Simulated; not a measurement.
# Antifluorite Na2Te: smallest direct gap on the k points sampled by level of theory

No measured value is used here.

```csv
level (code),value (eV),cell (Å³/atom)
LDA+SOC,1.58,32.81
BLYP,2.13,32.81
r²SCAN+SOC,?,32.14
B3LYP (VWN-RPA form),3.25,32.81
PBE0,?,32.24
G0W0@HSE06,3.93 ± 0.004,32.81
G0W0@r²SCAN,3.82 ± 0.002,32.81
```

**Question.** Fill in the missing entries.

**Answer.** 
- r²SCAN+SOC, value (eV): 2.44
- PBE0, value (eV): 3.50

Computed values are for a static lattice. Levels without +SOC have no spin–orbit coupling; where heavier elements are present it shifts gaps, mostly down, and can invert bands.  A ± on a computed value is a rough bar: the spread of its extrapolation, a floor set from checks against published values, or a statistical error. G0W0@HSE06: GW on a hybrid start was not checked against another program. Values are at a fixed cell, not relaxed at this level and not confirmed as the measured one; r²SCAN+SOC at the level's own relaxed cell; PBE0 at the level's own relaxed cell. Cutoffs and k meshes differ between the levels. The program's density-functional and Hartree–Fock values are scalar-relativistic unless marked +SOC, with PAW data made under PBE.
